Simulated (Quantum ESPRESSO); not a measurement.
Input and output of a self-consistent single point for Mg2Zn (P1, 6 atoms in the cell) (Quantum ESPRESSO).

Level of theory: vdW-DF-cx, GBRV 1.5 ultrasoft (PBE) pseudopotentials (plane waves; Quantum ESPRESSO 7.5).

```
CELL_PARAMETERS angstrom
      2.57581     1.48715     5.26457
     -2.57581     1.48715     5.26457
      0.00000    -2.97430     5.26457
ATOMIC_POSITIONS crystal
  Mg 0.68134 0.32464 0.98920
  Mg 0.01923 0.64991 0.33186
  Mg 0.32461 0.99819 0.66822
  Mg 0.49697 0.49773 0.50802
  Zn 0.16524 0.18309 0.15965
  Zn 0.81261 0.84644 0.84305
```

Reference input (self-consistent single point, DFT, PBEsol, plane waves, GBRV 1.5 ultrasoft (PBESOL) pseudopotentials): ecutwfc = 50 Ry; ecutrho = 250 Ry; occupations = smearing; smearing = fermi-dirac; degauss = 0.0073499 Ry; potentials = {Mg: mg_pbesol_v1.4.uspp.F.UPF, Zn: zn_pbesol_v1.uspp.F.UPF}; K_POINTS = automatic 4 4 4 0 0 0; conv_thr = 1e-09 Ry. This run's input differs from it in these lines:

```diff
@@ -17,2 +17,3 @@
   degauss = 0.0073499,
+  input_dft = 'vdw-df-cx',
 /
@@ -22,4 +23,4 @@
 ATOMIC_SPECIES
-Mg    24.3050  mg_pbesol_v1.4.uspp.F.UPF
-Zn    65.3800  zn_pbesol_v1.uspp.F.UPF
+Mg    24.3050  mg_pbe_v1.4.uspp.F.UPF
+Zn    65.3800  zn_pbe_v1.uspp.F.UPF
 ATOMIC_POSITIONS {angstrom}
```

The program printed (abridged):

```
     Self-consistent Calculation

     iteration #  1     ecut=    50.00 Ry     beta= 0.70

     total energy              =   -1415.89668486 Ry
     estimated scf accuracy    <       9.42273716 Ry

     iteration #  2     ecut=    50.00 Ry     beta= 0.70

     total energy              =   -1420.70386332 Ry
     estimated scf accuracy    <      22.45445634 Ry

     iteration #  3     ecut=    50.00 Ry     beta= 0.70

     total energy              =   -1422.91551394 Ry
     estimated scf accuracy    <       1.72547852 Ry

   [... 8 blocks of this kind left out ...]

     iteration # 12     ecut=    50.00 Ry     beta= 0.70

     total energy              =   -1422.86211237 Ry
     estimated scf accuracy    <          9.7E-09 Ry

     iteration # 13     ecut=    50.00 Ry     beta= 0.70
     End of self-consistent calculation

     the Fermi energy is     7.3659 ev

!    total energy              =   -1422.86211237 Ry
     estimated scf accuracy    <          4.8E-11 Ry
     smearing contrib. (-TS)   =      -0.00497733 Ry
     internal energy E=F+TS    =   -1422.85713504 Ry

     convergence has been achieved in  13 iterations

     Forces acting on atoms (cartesian axes, Ry/au):

     atom    1 type  1   force =    -0.00285578   -0.01009884    0.00534860
     atom    2 type  1   force =    -0.01602675    0.00407492   -0.00037687
     atom    3 type  1   force =     0.01213986    0.00447660    0.00188177
     atom    4 type  1   force =    -0.00128273    0.00456327   -0.00327426
     atom    5 type  2   force =     0.00255113   -0.00373896   -0.00524010
     atom    6 type  2   force =     0.00547427    0.00072301    0.00166086

     Total force =     0.026414     Total SCF correction =     0.000013

          total   stress  (Ry/bohr**3)                   (kbar)     P=      -12.05
   0.00002307  -0.00000732   0.00000070            3.39       -1.08        0.10
  -0.00000732   0.00002655  -0.00000591           -1.08        3.91       -0.87
   0.00000070  -0.00000591  -0.00029543            0.10       -0.87      -43.46

   JOB DONE.
```

The run converged in 13 iterations. Against the reference run the pressure goes from -1.83 to -1.21 GPa and the largest force hardly changes (0.418 to 0.425 eV/Å).

The starting cell comes from a database of computed structures (which also holds hypothetical and non-ambient phases and stackings), without a prior relaxation at this level. Its atoms were displaced at random from the sites of space group no. 155.

Cost on one core of a shared machine: roughly 6 min.
